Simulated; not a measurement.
Output of an unnamed-code run (abridged):

```
WARN dft: RAYON_NUM_THREADS=1 ignored (pool sized by the plan → 1); use --threads N
Pseudopotentials: kind: paw
Pseudopotential: Mg, paw, valence charge 10
Pseudopotential: F, paw, valence charge 7
Crystal: 6 atoms, lattice volume = 69.022 Å³
Basis set: ecut = 420.4159175005146 eV, 1367 PW (Γ), exchange–correlation on 64×64×48 points (8 copies of the dense FFT grid, shifted against one another)
Bands: 30, of which v1, the nominal top of the filled ones, is band 24 counted from 1 (23 counted from 0)
Symmetry: 2 space group operations
Space group: P2 (ITA 3), of the structure as read, at distance tolerance 4.1e-5 Å
k-points: 65 of 200 (time reversal used)
PAW frozen core: Mg, regenerated for the run's functional, and the local potential with it
PAW frozen core: F, regenerated for the run's functional, and the local potential with it
Initial density: superposition of atomic densities (neutral atoms: chi_scale 0, normalization atom), corrected by the library's trained network
Initial wavefunctions: pseudopotential atomic-orbital guess
Eigensolver: davidson
Functional: x = pbesol(κ = 0.804, μ = 0.12345679012345678), c = pbesol(β = 0.046)
SCF iter   1: F=—  HF=-7035.847782 eV  |F-HF|=—  |Δ(HF+E_count)|=         —  Δρ=1.41e-2  dr2=8.26e-2  ethr=1.77e-3  ⟨swp⟩=6.0  Hψ=8768  notcnv=0  defer=1
all-band conjugate gradients solve this SCF's bands
preconditioner: auto → Resta (q_TF=auto, 2.568 Å⁻¹)
SCF iter   2: F=—  HF=-7035.821708 eV  |F-HF|=—  |Δ(HF+E_count)|=   2.61e-2  Δρ=2.07e-3  dr2=8.75e-4  ethr=1.72e-4  ⟨swp⟩=2.2  Hψ=3619  notcnv=0  defer=126
SCF iter   3: F=—  HF=-7035.821559 eV  |F-HF|=—  |Δ(HF+E_count)|=   1.48e-4  Δρ=7.50e-4  dr2=2.41e-4  ethr=1.82e-6  ⟨swp⟩=2.7  Hψ=3245  notcnv=0  defer=126
SCF iter   4: F=—  HF=-7035.821625 eV  |F-HF|=—  |Δ(HF+E_count)|=   6.58e-5  Δρ=2.12e-4  dr2=1.98e-5  ethr=5.03e-7  ⟨swp⟩=2.0  Hψ=3374  notcnv=0  defer=126
SCF iter   5: F=—  HF=-7035.821657 eV  |F-HF|=—  |Δ(HF+E_count)|=   3.15e-5  Δρ=2.41e-5  dr2=4.29e-7  ethr=4.12e-8  ⟨swp⟩=3.0  Hψ=3555  notcnv=0  defer=126
SCF iter   6: F=-7035.821657 eV  HF=-7035.821657 eV  |F-HF|=5.52e-9  |Δ(HF+E_count)|=   3.46e-7  Δρ=3.25e-6  dr2=8.93e-9  ethr=2.08e-10  ⟨swp⟩=8.1  Hψ=8364  notcnv=0
SCF 1 converged in 6 iterations: F = -7035.821657 eV  dr2 = 8.93e-9
SCF converged after 6 iterations
Free energy (F): -7035.821657 eV
Harris-Foulkes:  -7035.821657 eV  (|F-HF|=5.52e-9)
Internal energy: -7035.821657 eV  (E = F + TS)
E sigma→0 (E₀):  -7035.821657 eV
Fermi energy:    5.125867 eV
--- Per-component energies (eV) ---
  E_band       = -843.537194
  E_kinetic    = 981.262675
  E_local      = -5389.738812  (includes V_loc(G=0)·N_el)
  E_nonlocal   = 486.372337
  E_hartree    = 1939.400685
  E_xc         = -373.792035
  E_vxc        = -482.553950  (∫ρ·V_xc dr)
  E_paw        = -1337.885774  (= ΣΔE_a)
  E_vpaw       = -317.685373  (= ΣTr[D̂ρ^β])
  E_aug_tail   = 0.008349  (compensation charges beyond the density's cutoff)
  E_ewald      = -3341.736577
  E_core_change = 0.287495  (= ΣΔE_core)
  E_smearing   = -0.000000  (= −TS)
  E_closure    = 0.000000  (closes the sum)
  Σ components = -7035.821657   (vs F -7035.821657, Δ=0.00e0)
--- Forces (eV/Å), atoms counted from 1 ---
  atom   1  Mg     0.00000000     0.00000000    -0.34574928
  atom   2  Mg     0.00000000     0.00000000     0.00991534
  atom   3  F      0.12433919    -0.00084303     0.01636408
  atom   4  F     -0.12433919     0.00084303     0.01636408
  atom   5  F      0.10858134    -0.01220783     0.15155358
  atom   6  F     -0.10858134     0.01220783     0.15155358
  max |Σ_I F_I| component: 1.38e-6 eV/Å
--- Stress (GPa, compression-positive) ---
       -4.265865       0.078359       0.000000
        0.078359      -4.415554       0.000000
        0.000000       0.000000      -4.746543
  P = ⅓ Tr σ = -4.4760 GPa (-44.760 kbar)
  The stress holds the Pulay correction. Without it, at fixed plane waves, as pw.x and ABINIT print it: P = -5.1692 GPa
--- Band table (eV; the first three rows and the last of 65) ---
  k-point 0: bands = ["-68.8545", "-68.8506", "-35.8201", "-35.8170", "-35.7972", "-35.7940", "-35.7932", "-35.7890", "-18.5972", "-17.8674", "-17.8455", "-17.8056", "-2.0500", "-0.4882", "-0.3239", "0.0217", "0.0345", "0.0563", "0.6664", "0.7003", [...]
  k-point 1: bands = ["-68.8543", "-68.8504", "-35.8188", "-35.8156", "-35.7984", "-35.7971", "-35.7944", "-35.7939", "-18.5457", "-17.8582", "-17.8380", "-17.8114", "-1.9559", "-0.3943", "-0.2737", "-0.1035", "0.0037", "0.0665", "0.5419", "0.5580", [...]
  k-point 2: bands = ["-68.8536", "-68.8498", "-35.8155", "-35.8121", "-35.8109", "-35.8072", "-35.7970", "-35.7936", "-18.4070", "-17.8393", "-17.8357", "-17.8199", "-1.6992", "-0.4208", "-0.1855", "-0.1733", "-0.1016", "0.1155", "0.2439", [...]
  k-point 64: bands = ["-68.8528", "-68.8489", "-35.8293", "-35.8258", "-35.8105", "-35.8067", "-35.7970", "-35.7926", "-17.9987", "-17.9774", "-17.8594", "-17.8444", "-1.4910", "-1.3595", "-0.8396", "-0.8260", "-0.2283", "0.1067", "0.5371", [...]
```

The structure:

```
CELL_PARAMETERS angstrom
      4.66720     0.00000     0.00000
      0.00000     4.75863     0.00000
      0.00000     0.00000     3.10779
ATOMIC_POSITIONS crystal
  Mg 0.50000 0.50000 0.51609
  Mg 0.00000 0.00000 0.00000
  F  0.78583 0.17982 0.50000
  F  0.21417 0.82018 0.50000
  F  0.28583 0.32018 0.00000
  F  0.71417 0.67982 0.00000
```

Q: Reconstruct the input of this run.

A: Other spellings and defaults could give the same log, and not every line can be read from it. The input that was run (DFT, PBEsol, plane waves, default PAW files made with PBE):

Unnamed-code input:
```yaml
# MgF2
crystal:
  lattice:
    - [4.667200, 0.000000, 0.000000]
    - [0.000000, 4.758625, 0.000000]
    - [0.000000, 0.000000, 3.107792]
  atoms:
    - { symbol: Mg, position: [0.500000, 0.500000, 0.516089] }
    - { symbol: Mg, position: [0.000000, 0.000000, 0.000000] }
    - { symbol: F, position: [0.785830, 0.179820, 0.500000] }
    - { symbol: F, position: [0.214170, 0.820180, 0.500000] }
    - { symbol: F, position: [0.285830, 0.320180, 0.000000] }
    - { symbol: F, position: [0.714170, 0.679820, 0.000000] }
basis:
  ecutwfc: 30.9 Ry
kpoints:
  mp_grid:
    grid: [5, 5, 8]
hamiltonian:
  xc: pbesol
  pseudopotentials:
    kind: paw
scf:
  occupations:
    method: fermi_dirac
    width: 0.0037 Ry
output:
  forces: true
  eigenvalues: true
  stress: true
```

The starting cell comes from a database of computed structures (which also holds hypothetical and non-ambient phases and stackings), without a prior relaxation at this level. Its lattice was rescaled by up to half a per cent. One atom was moved a little off its site on purpose. With a pressure of about -4 GPa the cell is away from its equilibrium volume at this level. The unnamed code's pressure includes its estimate of the finite-basis (Pulay) stress. Without the estimate this run gives -5.17 GPa.

The unnamed code is a first-principles code.
